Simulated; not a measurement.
Surface: alpha-Al2O3(0001), fully hydroxylated, (sqrt3 x sqrt3)R30 cell, 3 oxygen layers, lowest OH layer fixed; cell 8.3 x 8.3 Å at 120°; about 4 Å thick over the host's atoms, 18 atoms held. Level of theory: PBE-D3(BJ) (plane waves to 420 eV, PAW). k mesh 1 x 1 x 1. The slab states were run without spin polarisation. No spin-orbit coupling. Slab thickness, cell and mesh are as stated and are not converged limits. All energies are electronic energies at 0 K, without vibrations. Each state was relaxed from one prepared geometry.

One NH3 a cell is brought to the surface left by an earlier step (HfCl4 exchanges a ligand with a surface O-H group and HCl forms), after HCl has left. Relaxed result near the molecule:

```
atom     x (Å)  y (Å)   z (Å)
------  ------  -----  ------
O(1)    -1.701  2.807   6.286
O(3)    -3.767  4.245   6.361
O(5)    -1.563  0.041   6.109
O(6)    -1.579  5.480   6.061
O(7)    -3.952  1.569   6.429
O(8)    -6.407  2.799   6.082
H(48)   -6.307  5.070   7.120
H(49)   -0.727  2.766   6.408
H(53)   -1.489  0.153   7.080
H(54)   -1.605  5.303   7.023
H(55)   -4.674  2.140   6.060
H(56)   -6.472  2.935   7.047
Hf(a0)  -3.268  3.072   7.930
Cl(a2)  -1.530  4.598   8.861
Cl(a3)  -2.209  0.974   8.851
Cl(a4)  -5.611  3.583   8.770
N(c0)   -3.400  3.063  10.379
H(c1)   -2.478  2.838  10.756
H(c2)   -3.693  3.971  10.745
H(c3)   -4.064  2.362  10.712
```

Problem. What is the adsorption energy against the free NH3 and the slab before, and how much of it is dispersion?

Solution. -0.46 eV (negative: bound); the D3 term gives -0.20 eV of it. Bonds to the surface: Hf(a0)-N(c0) 2.45 Å.
